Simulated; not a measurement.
YN: response to strain

The parent structure is YN in the rock salt structure (space group Fm-3m, No. 225; a = 4.9058 Å). Axes: x, y, z lie along the cube axes.

Strains are applied to the cell and any free atomic positions relax; under biaxial strain the out-of-plane vector relaxes too.

The values are results of PBE, no SOC, not measurements.

```tsv
biaxial strain, plane normal [001], relaxed out of plane (%)	out-of-plane strain (%)
-2.5	1.38
-2	1.09
-1.5	?
-1	0.53
-0.5	0.26
0	0.00
```

Problem. Fit ε⊥ = −νε + γε² (strains in %) to the rows shown and predict the withheld row.

Solution. Least squares on the printed values gives ν = 0.51 (the biaxial Poisson response) and γ = 0.015 (largest residual 0.00 %); this predicts 0.81 %, and the run gives 0.81 %, in agreement.

No phonon test of stability was made.
